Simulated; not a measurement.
Structures of equal composition on the (0001) surface of hcp Ru: a layer of Mg in place of the second plane; a layer of Mg in place of the third plane. The slabs share one bottom face, and each structure is named by its start. These are constructed structures in small cells; real faces may alloy, dewet or reconstruct in larger ones, and not all known structures of the face are among them. Slabs of about 11 Å, Fermi-Dirac smearing of 0.1 eV. Bottom of the slabs: a bare face, its two planes held. Relaxed from the named starts with such symmetry as they have, on meshes of like density; energies extrapolated to zero smearing; spin only where a row says so; no spin-orbit coupling, no U. Brackets mark spin-polarised runs, whose order is one that fits the cell.

All values below come from PBE (plane waves to 420 eV, PAW).

Question: Rank these by energy per 1x1 cell (lowest first), as PBE gives it.

Answer: a layer of Mg in place of the third plane (0.000 eV), a layer of Mg in place of the second plane (0.104 eV)
